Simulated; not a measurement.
Consider Se vacancy in Al2ZnSe4 (I-4), charge state +2. Level of theory: PBE, PAW (plane waves to 420 eV).

56-site cell at the relaxed PBE lattice, the Γ point alone, smearing 0.01 eV, spin-restricted, no finite-size correction. No zero-point or tunnelling terms. The charge state is imposed; whether it is stable for some Fermi level was not computed. Forms of the defect that were not tried may lie lower.

Barriers: single points on a 2×2×2 k-point mesh shifted by half a step at the bands' geometries (they differ from the bands' own by up to 0.22 eV, and are uncertain by about as much).

The step: one Se atom jumps into the vacancy from a nearby Se site. Atoms about the jump, Cartesian Å from the middle of the jump, before and after:

| atom | x0 | y0 | z0 | x1 | y1 | z1 |
|---|---|---|---|---|---|---|
| Se1 | -1.45 | 1.34 | 0.00 | 1.45 | -1.34 | 0.00 |
| Al2 | -0.36 | 0.51 | -1.90 | 0.36 | -0.51 | -1.90 |
| Al3 | 0.01 | 2.83 | 1.29 | 0.32 | 3.19 | 1.72 |
| Al4 | -0.32 | -3.19 | 1.72 | -0.01 | -2.83 | 1.29 |

Problem. Give the saddle-point geometry and the barrier.

Solution. 
```tsv
atom	x	y	z
Se1	0.00	0.02	0.28
Al2	-0.01	0.03	-2.02
Al3	0.28	2.43	1.40
Al4	-0.27	-2.45	1.42
```
It lies 1.17 eV above the start and 1.17 eV above the end. The program found a first-order saddle point.
